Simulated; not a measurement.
What biaxial strain +2.00 %, plane normal [001], relaxed out of plane does to ZrSe2

Start from ZrSe$_{2}$ in the CdI2 type structure (space group P-3m1, No. 164; a = 3.7351 Å, c = 6.0315 Å; layered, stacked along the Cartesian z axis). Axes: x lies along a and z along c of the hexagonal cell.

Perturbation: tensile biaxial strain of 2.00 % in the plane normal to [001], as in epitaxy on a mismatched substrate; the out-of-plane cell vector and the atoms relax.

Level of theory: PBE-D3(BJ), PAW, cutoff 420 eV, no SOC. Γ-centred 14×14×8 mesh, Fermi–Dirac width 0.05 eV.

| quantity | base | changed | shift |
|---|---|---|---|
| volume per atom | 24.29 Å³ | 25.08 Å³ | +0.79 Å³ |
| space group | P-3m1 (No. 164) | P-3m1 (No. 164) | – |
| shortest interatomic distance | 2.684 Å | 2.699 Å | +0.015 Å |
| band gap | zero | 0.11 eV | – |
| gap character | absent | indirect, Γ → L | – |
| smallest direct gap | 0.95 eV | 0.82 eV | -0.13 eV |
| valence-band top at Γ (three highest levels, from the VBM) | – | 0.00, -0.29, -0.29 eV | – |
| out-of-plane strain (rough) | – | -0.76 % | – |

Final structure (turned so that z lies along the plane normal):

```
CELL_PARAMETERS angstrom
      3.80978     0.00000     0.00000
      1.90489     3.29936     0.00000
      0.00000     0.00000     5.98547
ATOMIC_POSITIONS crystal
  Zr 0.00000 0.00000 0.00000
  Se 0.33333 0.33333 0.26140
  Se 0.66667 0.66667 0.73860
```

Whether these cells are dynamically stable was not tested. All final runs are without spin polarisation. Gaps under 0.05 eV, about the width of the smearing, are given as zero. Real ZrSe2 is a semiconductor: PBE makes its gap far too small, so the base's zero gap comes from the functional.
